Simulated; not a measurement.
Given:

```xyz
3
Lattice="3.8402 0.0000 0.0000 -1.9201 3.3257 0.0000 0.0000 0.0000 5.9765" Properties=species:S:1:pos:R:3 pbc="T T T"
Sn     0.0000     0.0000     0.0000
Se     0.0000     2.2171     1.5927
Se     1.9201     1.1086     4.3838
```

No spin polarisation.

Level of theory: PBE-D3(BJ), PAW, cutoff 420 eV, no spin-orbit coupling. Settings: 10×10×6 k-points, 0.05 eV Fermi–Dirac smearing.

Q: What is the computed width of the top valence band?

A: 2.05 eV.

Q: Estimate the gap character.

A: Indirect, K–Γ (79 % along) → near k = (0, 0.4, 1/3) in the run's primitive reciprocal basis. The latter is the lowest point found on the 10×10×6 mesh, so the true minimum may lie between mesh points.

The cells carry an imposed strain or load. Whether these cells are dynamically stable was not tested. The cell was made from SnSe₂ in the CdI2 type structure (space group P-3m1, No. 164; layered, stacked along the Cartesian z axis) by this change: uniaxial strain ε_zz = −0.50 %.
